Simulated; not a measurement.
Results of PBE0 (plane waves, PAW) for antifluorite Na2Te.

Numerical settings: plane-wave cutoff 500 eV, 6×6×6 k mesh, gaussian smearing 0.02 eV, scalar-relativistic PAW data made under PBE.

Cell (relaxed with r²SCAN):

```
Na2Te
1.0
    0.00000     3.63929     3.63929
    3.63929     0.00000     3.63929
    3.63929     3.63929     0.00000
Na Te
2 1
Direct
  0.25000   0.25000   0.25000
  0.75000   0.75000   0.75000
  0.00000   0.00000   0.00000
```

Q: What does this level give for the band gap?

A: 
* **band gap**: 3.51 eV (on the SCF k mesh)

Spin–orbit coupling is not included; with these elements it can move the gap by several tenths of an eV or more.

Static lattice: no zero-point or thermal effects.
